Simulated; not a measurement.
Consider KTaO$_{3}$ in the cubic perovskite structure (space group Pm-3m, No. 221; a = 4.023 Å). Axes: x, y, z lie along the cube axes.

(Cell as relaxed with PBE.)

Levels (PAW, earlier PAW set): PBE (420 eV, no SOC); r2SCAN (500 eV, no SOC).

Each level relaxes its own structure.

| base | PBE | r2SCAN |
|---|---|---|
| volume per atom | 13.02 Å³ | 12.70 Å³ |
| lattice parameter a | 4.023 Å | 3.989 Å |
| band gap | 2.17 eV | 2.64 eV |

One thing is altered: the symmetric strain tensor [0.0046 0.0072 -0.0137; 0.0072 0.0096 -0.0002; -0.0137 -0.0002 -0.0182]; the cell is held at this strain. Every atom sits on an inversion centre, so symmetry keeps the atoms at their fractional positions, and polar off-centre shifts, which strain can favour in KTaO$_{3}$, were not tried.

```json
[
 {"quantity": "band gap", "PBE": "2.09 eV", "r2SCAN": "2.56 eV"},
 {"quantity": "energy relative to the base (free energy F)", "PBE": "+10 meV/atom", "r2SCAN": "+11 meV/atom"},
 {"quantity": "pressure (mean of the normal stresses, compression positive)", "PBE": "1.09 GPa", "r2SCAN": "1.21 GPa"},
 {"quantity": "smallest direct gap", "PBE": "2.68 eV", "r2SCAN": "3.16 eV"}
]
```

PBE's band gap lies 0.464 eV below r2SCAN's; PBE's energy relative to the base lies 0.8 meV/atom below r2SCAN's; PBE's pressure lies 0.12 GPa below r2SCAN's; PBE's smallest direct gap lies 0.48 eV below r2SCAN's. Neither level is exact; r2SCAN is the comparison here, not a measurement.

Spin-orbit coupling, missing from the scalar runs, can matter with Ta. No phonon test of stability was made.
